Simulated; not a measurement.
Input:

```xyz
12
Lattice="5.2566 0.0000 0.0000 0.0000 5.0501 0.0000 0.0000 0.0000 5.0705" Properties=species:S:1:pos:R:3 pbc="T T T"
Zr     0.1649     3.7005     3.7892
Zr     5.0917     1.3495     1.2540
Zr     2.4634     3.7005     1.2540
Zr     2.7932     1.3495     3.7892
O      1.2199     2.3320     2.5353
O      4.0366     2.7180     0.0000
O      1.4084     2.3320     0.0000
O      3.8482     2.7180     2.5353
O      1.9302     4.6962     3.0864
O      3.3264     0.3539     0.5511
O      0.6981     4.6962     0.5511
O      4.5584     0.3539     3.0864
```

The numbers are results of PBEsol, rigid bands (plane waves, PAW, scalar-relativistic), not measurements. Cell: cell and atoms relaxed with PBEsol.

Question: What conductivity effective mass do dilute holes have at 300 K?

Answer: 1.15 (x), 7.6 (y), 2.5 (z) mₑ.

Question: What conductivity effective mass do dilute electrons have at 300 K?

Answer: 4.1 (x), 3.4 (y), 1.23 (z) mₑ.

Question: And the band gap?

Answer: 3.86 eV at this level; semilocal functionals usually fall short of the measured gap.

Rigid bands, one relaxation time for all states, no polarons. Spin-orbit coupling is left out; where it splits the top of the valence band it changes the hole mass and lowers the gap by about a third of the splitting.

ZrO2 (Pca2_1) is not the form stable at room temperature and pressure; it is a metastable, high-pressure, high- or low-temperature or hypothetical form.
